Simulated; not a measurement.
# O interstitial in beta Ga2O3

These are PBE, PAW (plane waves to 420 eV) values and carry that method's errors. The supercell holds 120 host sites (1×3×2 repeats of a cell of 20 atoms), with a 2×2×2 shifted k-point sampling for the final energies. Site at the start: void with 3O nearest, no. 1. Charged cells carry a point-charge image correction with potential alignment at far atoms. Dielectric constants: PBE linear response of the host. Host gap at this level: 2.01 eV. These values are not converged in cell size to better than tenths of an eV. The semilocal functional narrows the gap, so deep levels can fall outside it. Spin–orbit coupling is left out. Each state is the lowest found from its start.

Formation energies E_f are given with the Fermi level at the valence-band maximum. Chemical conditions: Ga-rich (Δμ(O) = -3.04 eV; only phases computed here count, gases as isolated molecules at 0 K); O-rich (Δμ(O) = 0.00 eV; only phases computed here count, gases as isolated molecules at 0 K). Reference phases: O: O2 molecule in a box.

The name describes the start; the neighbours show where the atoms ended.

Charges with a result: +1, 0, −1, −2. Others weren't obtained, and one of them could lie lower, also by skipping a charge.

| charge | moment (μB) | point group | largest move off a lattice site (Å) | neighbours of the last O atom of the defect at the end (Å) | image correction with alignment (eV) | E_f, Ga-rich (eV) | E_f, O-rich (eV) | above the lowest spin state (eV) |
|---|---|---|---|---|---|---|---|---|
| +1 | 1.0 | Cs | 0.41 | O 1.38, Ga 2.01, O 2.44, O 2.44, O 2.65 | 0.20 | 4.92 | 1.88 | 0.00 |
| 0 | not spin-polarised | Cs | 0.51 | O 1.46, Ga 1.88, O 2.55, O 2.55 | 0.00 | 5.26 | 2.22 | 0.00 |
| 0 | 2.0 | Cs | 0.52 | O 2.07, O 2.18, O 2.18, Ga 2.26, Ga 2.35, Ga 2.35, Ga 2.40 | 0.00 | 6.58 | 3.54 | 1.33 |
| −1 | 1.0 | Cs | 0.68 | O 2.09, Ga 2.13, Ga 2.15, Ga 2.15, O 2.39, O 2.39 | 0.06 | 7.51 | 4.47 | 0.00 |
| −2 | not spin-polarised | Cs | 0.68 | Ga 1.93, Ga 1.93, Ga 1.99 | 0.39 | 9.26 | 6.23 | 0.00 |

Point groups are those of the whole cell at tolerances of 0.03 and 0.1 Å ("near" where only the looser one holds); none is given for unsettled states.

Not the lowest form: the same atoms on another site or from another start ended lower, by 0.13 eV at charge −1. The levels below are those of this configuration alone.

Transition levels above the valence-band maximum: ε(+1/0) = 0.34 eV; ε(0/−1) = 2.25 eV; ε(−1/−2) = 1.76 eV. The last two stand in inverted order, so charge −1 is the lowest at no Fermi level: the stable charge goes from 0 straight to −2, between these two values. ε(0/−1) also lies above the host gap of this level.

Flagged in the runs: a host whose relaxation on this sampling wasn't shown to rest, a strain field that reaches the edge of the cell.
